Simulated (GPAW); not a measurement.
Checking a run of GPAW on TiPbO₃ (Pm-3m, 5 atoms in the cell). The aim is a self-consistent single point with DFT PBE, plane waves, GPAW PAW datasets PBE (gpaw-data 1.0.1).

Cell that was meant: a = 3.9135 Å, b = 3.9135 Å, c = 3.9135 Å, α = 90.00°, β = 90.00°, γ = 90.00°.

Part of the input:

```python
from gpaw import GPAW

atoms = Atoms(['Ti', 'Pb', 'O', 'O', 'O'],
              cell=[[2.070926, 0.000000, 0.000000],
                    [0.000000, 2.070926, 0.000000],
                    [0.000000, 0.000000, 2.070926]],
              scaled_positions=[[0.500000, 0.500000, 0.500000],
                                [0.000000, 0.000000, 0.000000],
                                [0.500000, 0.000000, 0.500000],
[...]
            nbands=-4,
            convergence={'forces': 0.001, 'bands': -2},
            symmetry={'symmorphic': False, 'tolerance': 0.0005},
            maxiter=60)

atoms.calc = calc
```

Output, abridged:

```
Input parameters:
  convergence: {bands: -2,
                forces: 0.001}
  kpts: {gamma: True,
         size: (6, 6, 6)}
  maxiter: 60
   [... lines left out ...]
   4 O      1.035463    1.035463    0.000000    ( 0.0000,  0.0000,  0.0000)

Unit cell:
           periodic     x           y           z      points  spacing
  1. axis:    yes    2.070926    0.000000    0.000000    15     0.1381
  2. axis:    yes    0.000000    2.070926    0.000000    15     0.1381
  3. axis:    yes    0.000000    0.000000    2.070926    15     0.1381

  Lengths:   2.070926   2.070926   2.070926
  Angles:   90.000000  90.000000  90.000000

Effective grid spacing dv^(1/3) = 0.1381
     iter     time        total  log10-change:
                         energy   eigst   dens  force
iter:   1 --:--:--   433.147574   +1.44
iter:   2 --:--:--   439.481313   +0.53  -0.80
iter:   3 --:--:--   467.612585   +0.66  -0.84
iter:   4 --:--:--   462.306905   +0.70  -1.20
iter:   5 --:--:--   461.933831   -0.05  -1.22
   [... 12 lines left out ...]
iter:  18 --:--:--   469.403668   -0.83  -1.73
iter:  19 --:--:--   469.109661   -1.30  -1.95
iter:  20 --:--:--   469.431705   -1.83  -2.11
iter:  21 --:--:--   469.443098   -2.01  -2.21
iter:  22 --:--:--   469.436691c  -2.84  -2.46
   [... lines left out ...]
iter:  35 --:--:--   469.432701c  -5.40  -3.82
iter:  36 --:--:--   469.432717c  -5.45  -3.87
iter:  37 --:--:--   469.432722c  -6.20  -3.94
iter:  38 --:--:--   469.432721c  -6.98  -4.00c
iter:  39 --:--:--   469.432721c  -6.28  -4.05c
iter:  40 --:--:--   469.432723c  -6.98  -4.16c
iter:  41 --:--:--   469.432723c  -6.08  -4.18c
iter:  42 --:--:--   469.432724c  -6.10  -4.20c
iter:  43 --:--:--   469.432724c  -6.97  -4.48c
iter:  44 --:--:--   469.432725c  -8.39c -5.06c
iter:  45 --:--:--   469.432725c  -7.32  -5.19c
iter:  46 --:--:--   469.432725c  -7.97c -5.47c -22.13c
Converged after 46 iterations.

Dipole moment: (0.000000, -0.000000, -0.000000) |e|*Ang

Energy contributions relative to reference atoms: (reference = -596621.034549)

Kinetic:       +2847.905476
Potential:     -2011.098893
External:        +0.000000
XC:            -326.043453
Entropy (-ST):   +0.000000
Local:          -41.330405
SIC:             +0.000000
--------------------------
Free energy:   +469.432725
Extrapolated:  +469.432725

Showing only first 2 kpts
 Kpt  Band  Eigenvalues  Occupancy
  0    20     63.04706    2.00000
  0    21     93.07942    2.00000
  0    22     93.07942    0.00000
  0    23     93.07942    0.00000

  1    20     68.09087    2.00000
  1    21     84.29395    2.00000
  1    22     92.40913    0.00000
  1    23     93.27829    0.00000

   [... lines left out ...]
Fermi level: 84.57441
No gap
   [... lines left out ...]
  1 Pb    0.00000    0.00000    0.00000
  2 O    -0.00000    0.00000   -0.00000
  3 O     0.00000   -0.00000   -0.00000
  4 O     0.00000    0.00000    0.00000

Stress tensor:
   -99.238036    -0.000000     0.000000
    -0.000000   -99.238036     0.000000
     0.000000     0.000000   -99.238036
Stress (GPa, Voigt): [-15899.6861 -15899.6861 -15899.6861      0.          0.         -0.    ]
```

**Question.** Can these results be used? Check the input.

**Answer.** The run is not sound. The fault is this: cell numbers converted the wrong way (times 0.529). Bohr and ångström differ by a factor of 1.89; the cell that the program reads is then far too large or far too small. To fix it, give the lengths in the unit that the key or card expects. The run converged in 46 iterations without an error; against the sound input the free energy goes up by 101 eV/atom and no clean gap remains on the mesh (levels overlap or are partly filled), against 1.59 eV before.

An input that runs soundly differs in these lines (not the only fix; some lines may just follow from the change or write a value another way):
```diff
-              cell=[[2.070926, 0.000000, 0.000000],
-                    [0.000000, 2.070926, 0.000000],
-                    [0.000000, 0.000000, 2.070926]],
+              cell=[[3.913483, 0.000000, 0.000000],
+                    [0.000000, 3.913483, 0.000000],
+                    [0.000000, 0.000000, 3.913483]],
-            maxiter=60)
+            maxiter=150)
```

With that input, the run converged in 37 iterations: free energy E − TS (from the program's reference atoms) -37.3818 eV; top of the valence band (on the code's own zero) 7.54 eV; gap on the k-point mesh 1.59 eV (DFT PBE, plane waves, GPAW PAW datasets PBE (gpaw-data 1.0.1)).

On the sound input: the starting cell comes from a database of computed structures (which also holds hypothetical and non-ambient phases and stackings), without a prior relaxation at this level. Its lattice was rescaled by a random factor within 2.5 % of one. Spin-orbit coupling is off.
